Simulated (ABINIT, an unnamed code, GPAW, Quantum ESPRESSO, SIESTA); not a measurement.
**Mg₂Ge (Fm-3m, 3 atoms in the cell) computed with different codes at matched settings**

Self-consistent single point.

```
CELL_PARAMETERS angstrom
      0.00000     3.19500     3.19500
      3.19500     0.00000     3.19500
      3.19500     3.19500     0.00000
ATOMIC_POSITIONS crystal
  Mg 0.25000 0.25000 0.25000
  Mg 0.75000 0.75000 0.75000
  Ge 0.00000 0.00000 0.00000
```

Shared settings, as the unnamed code writes them: kpoints.mp_grid.grid = 1 1 1; scf.occupations.method = fermi_dirac; scf.occupations.width = 0.0015 Ry. Potentials and cutoffs stand in the table.

| code | model | pressure (GPa) | cutoff |
|---|---|---|---|
| Quantum ESPRESSO | PBE, PseudoDojo standard norm-conserving (PBE) pseudopotentials | 10.11 | 85 Ry |
| ABINIT | PBE, norm-conserving pseudopotentials (PseudoDojo nc-sr-05 PBE standard) | 10.11 | 84 Ry |
| SIESTA | GGA PBE, numerical atomic orbitals DZP, PseudoDojo PBE standard norm-conserving potentials (rewritten from UPF to PSML) | 22.40 | grid 400 Ry |
| unnamed code | PBE, default PAW files | 9.72 | 30.9 Ry |
| GPAW | PBE, GPAW PAW datasets PBE (gpaw-data 1.0.1) | 10.38 | 850 eV |

The spread over the programs that give each value: pressure within 12.68 GPa.

SIESTA uses small atom-centred bases, whose incompleteness enters pressures, forces and empty levels differently from a plane-wave cutoff. The unnamed code's pressure is given at a fixed set of plane waves, as the other plane-wave codes print theirs. In the pressure, SIESTA (by 12.29) lies more than 1 GPa from the median of the plane-wave programs.

On the base mesh (7 7 7) the same programs gave: the unnamed code pressure 0.71 GPa, gap on the mesh 0.285 eV; Quantum ESPRESSO pressure 0.80 GPa; ABINIT pressure 0.79 GPa; GPAW pressure 0.85 GPa; SIESTA pressure 2.94 GPa.

The values differ from the base mesh's, so the mesh still matters here: the table compares the programs at equal settings.

The starting cell has typed, rounded lattice constants, without a prior relaxation at this level.

Left out of this page: CP2K (on another mesh); FLEUR (not drawn, or without a comparable value).

Keys are those of the unnamed code.
